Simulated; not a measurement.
A periodic model of amorphous Nb16O40:

```xyz
56
Lattice="9.4232 0.0000 0.0000 0.0000 9.4232 0.0000 0.0000 0.0000 9.4232" Properties=species:S:1:pos:R:3 pbc="T T T"
Nb     0.7402     1.7468     1.1593
Nb     5.0988     7.3106     5.3486
Nb     1.9798     2.4491     4.2072
Nb     0.3747     4.4359     6.8773
Nb     5.0903     0.9502     3.0858
Nb     0.8940     0.7558     7.3313
Nb     7.0090     7.0244     0.2035
Nb     6.1463     3.7742     7.9141
Nb     8.2106     6.2945     3.7289
Nb     6.9163     3.3445     1.8202
Nb     2.4568     6.4666     2.6734
Nb     8.4193     7.7447     6.4844
Nb     3.6483     6.0013     8.2450
Nb     3.3509     9.1794     0.2528
Nb     6.4470     0.7024     8.0119
Nb     3.2457     3.5594     1.1360
O      8.9321     5.8749     5.7340
O      3.0980     5.5701     1.0799
O      7.6140     6.8816     2.0150
O      0.7908     1.5234     3.0752
O      2.7027     7.6001     8.9482
O      2.4949     3.9342     2.9343
O      1.5099     3.3375     0.3858
O      6.4662     2.1177     9.2464
O      1.1975     3.8281     5.3055
O      4.9257     2.9285     1.9724
O      0.6343     6.1808     3.1805
O      0.7624     8.2748     6.7578
O      3.6900     6.5604     4.0379
O      8.2448     0.3253     7.1992
O      1.8205     5.2553     7.7295
O      6.6963     4.6422     0.4133
O      7.8492     4.1759     7.3932
O      1.5078     1.2111     5.6051
O      4.1451     4.0121     8.8949
O      8.5589     2.7089     1.1921
O      2.4792     8.1514     2.0181
O      7.0963     8.8346     0.0496
O      0.4136     0.3395     0.0722
O      3.7319     7.1104     6.6828
O      3.7590     1.8670     4.1874
O      0.4288     2.6313     7.4855
O      8.2975     8.0213     4.5655
O      4.8508     9.3222     1.5762
O      6.3777     6.1995     4.6270
O      5.2109     5.1991     7.0775
O      5.1870     6.7765     9.2688
O      5.9261     2.1912     6.8317
O      2.8164     1.4641     1.2999
O      7.5798     4.4265     3.1522
O      8.2134     6.7124     8.2050
O      6.7916     1.6053     3.0151
O      5.1200     8.9336     4.3474
O      4.7700     9.4006     8.4060
O      6.4042     8.1497     6.6187
O      2.5253     0.8220     8.1914
```

Calculation: PBE, scalar-relativistic without spin-orbit coupling (plane waves to 420 eV, PAW).

Preparation: random packing, a CHGNet melt and quench, and a DFT relaxation. O atoms were pushed apart under 1.9 Å during the dynamics, to hinder bonds among them. It is the lowest in DFT energy of 2 quenches. It is a model cell: composition and starting density were chosen by hand, and all elements were melted together. No dispersion term was used. Its density started from a set value of 4.22 and ended at 4.22 g/cm³. The simulated quench (nominally 84 K/ps over its main leg) is rapid and tends to freeze in more defects than a deposited or slowly cooled glass has. Values belong to this one cell and scatter from quench to quench. The volume was held where the preparation left it, at a PBE pressure of 1.1 GPa. Stress components on the final sampling reach 2.1 GPa. On a 2×2×2 Γ-centred mesh force components of up to 0.17 eV/Å stay, since the relaxation ran on the zone centre alone.

Cut-offs for bonds: Nb-Nb 3.12 Å, Nb-O 2.58 Å, O-O 1.58 Å. Two cations that share two anions don't count as bonded, nor two that share one unless they lie closer than Nb-Nb 3.04 Å.

Give the coordination numbers, mean bond lengths and angles.


```
Quantity                                                         Result
---------------------------------  ------------------------------------
Mean coordination of Nb by anions   5.62 (7 with 5, 8 with 6, 1 with 7)
Mean coordination of O                      2.25 (30 with 2, 10 with 3)
Mean Nb-O bond                     1.999 Å (spread 0.151 Å, 90 counted)
Bond angle at Nb                              mean 104.7°, spread 28.4°
Bond angle at O                               mean 128.9°, spread 22.2°
```

List the pairs of like atoms that count as bonded by the rules above.

There are none by these rules.
